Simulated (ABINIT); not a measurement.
Troubleshooting ABINIT: a failed run on VW (Cmmm, 2 atoms in the cell). The aim is a self-consistent single point with DFT, LDA (PW92), plane waves, PAW (JTH v2.0 LDA PAW).

Cell that was meant: a = 2.6756 Å, b = 2.6756 Å, c = 4.2261 Å, α = 90.00°, β = 90.00°, γ = 110.31°.

Part of the input:

```
# VW, JTH v2.0 LDA PAW
pp_dirpath "./"
pseudos "V.LDA_PW-JTH.xml, W.LDA_PW-JTH.xml"
acell 2.6755889657 2.6755889657 4.2261230000
rprim
         0.5713388789   -0.8207142532    0.0000000000
         0.5713388789    0.8207142532    0.0000000000
```

The program printed (abridged):

```
        | Radius of the compensation sphere around atom   2 is:   2.10355
        | This leads to a (voluminal) overlap ratio of 18.8849 %
    THIS IS DANGEROUS, as PAW formalism assumes non-overlapping compensation densities.
...

--- !ERROR
src_file: m_paw_tools.F90
src_line: 248
mpi_rank: 0
message: |
    Action: 1- decrease cutoff radius of PAW dataset
        OR  2- ajust "pawovlp" input variable to allow overlap (risky)
...

 abinit_abort: decision taken to exit. Check above messages for more info
Abort(13) on node 0 (rank 0 in comm 0): application called MPI_Abort(MPI_COMM_WORLD, 13) - process 0

--- !ERROR
src_file: m_paw_tools.F90
src_line: 233
mpi_rank: 0
message: |
    PAW SPHERES ARE OVERLAPPING!
       There are    32 pairs of overlapping atoms.
       The maximum overlap percentage is obtained for the atoms   1 and   2.
        | Distance between atoms   1 and   2 is  :   2.60804
        | PAW radius of the sphere around atom   1 is:   2.21063
        | PAW radius of the sphere around atom   2 is:   2.41189
        | This leads to a (voluminal) overlap ratio of 27.7192 %
    THIS IS DANGEROUS, as PAW formalism assumes non-overlapping PAW spheres.
...

--- !ERROR
src_file: m_paw_tools.F90
src_line: 233
mpi_rank: 0
message: |
    PAW COMPENSATION DENSITIES ARE OVERLAPPING !
       There are    20 pairs of overlapping atoms.
       The maximum overlap percentage is obtained for the atoms   1 and   2.
        | Distance between atoms   1 and   2 is  :   2.60804
        | Radius of the compensation sphere around atom   1 is:   2.01139
        | Radius of the compensation sphere around atom   2 is:   2.10355
        | This leads to a (voluminal) overlap ratio of 18.8849 %
    THIS IS DANGEROUS, as PAW formalism assumes non-overlapping compensation densities.
...

--- !ERROR
src_file: m_paw_tools.F90
src_line: 248
mpi_rank: 0
message: |
    Action: 1- decrease cutoff radius of PAW dataset
        OR  2- ajust "pawovlp" input variable to allow overlap (risky)
...
```

Q: From the messages shown, name the fault and mend the input.

A: The fault is this: cell in Angstrom typed without its unit, so read as bohr; here the program stops on it instead of giving results. To fix it, give the lengths in the unit that the key or card expects. The program stopped before any SCF iteration.

An input that runs soundly differs in these lines (not the only fix; some lines may just follow from the change or write a value another way):
```diff
-acell 2.6755889657 2.6755889657 4.2261230000
+acell 2.6755889657 2.6755889657 4.2261230000 Angstrom
```

With that input, the run converged in 22 iterations: free energy E − TS -3850.71 eV; Fermi level (on the code's own zero) 10.05 eV; pressure -2.87 GPa (DFT, LDA (PW92), plane waves, PAW (JTH v2.0 LDA PAW)).

On the sound input: the starting cell comes from a database of computed structures (which also holds hypothetical and non-ambient phases and stackings), without a prior relaxation at this level. Its lattice was rescaled by a random factor within 2.5 % of one. Spin polarisation is off.
